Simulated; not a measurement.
Take KNbO3 (space group P4mm, No. 99) as the base.

```
KNbO3
1.0
    3.97498     0.00000     0.00000
    0.00000     3.97498     0.00000
    0.00000     0.00000     4.11021
Nb K O
1 1 3
Direct
  0.50000   0.50000   0.45275
  0.00000   0.00000   0.93551
  0.50000   0.50000   0.90125
  0.50000   0.00000   0.40825
  0.00000   0.50000   0.40825
```

All numbers come from r2SCAN, PAW, 500 eV (no SOC), earlier PAW set.

For the base:

The smallest direct gap is 2.91 eV, the gap character is indirect, A → Γ and the band gap is 2.01 eV.

One thing is altered: a hydrostatic pressure of 30 GPa.

Question: What does the calculation give for the smallest direct gap, gap character and band gap after the change?

Answer: The smallest direct gap falls by 0.014 eV (2.91 eV → 2.89 eV); the gap character stays indirect, A → Γ; the band gap increases by 0.23 eV to 2.24 eV.

Load acts through the strain it causes; cell and atoms are relaxed under it. Whether these cells are dynamically stable was not tested. Competing high-pressure phases were not computed. This is not the structure that KNbO3 has at room temperature and ambient pressure.
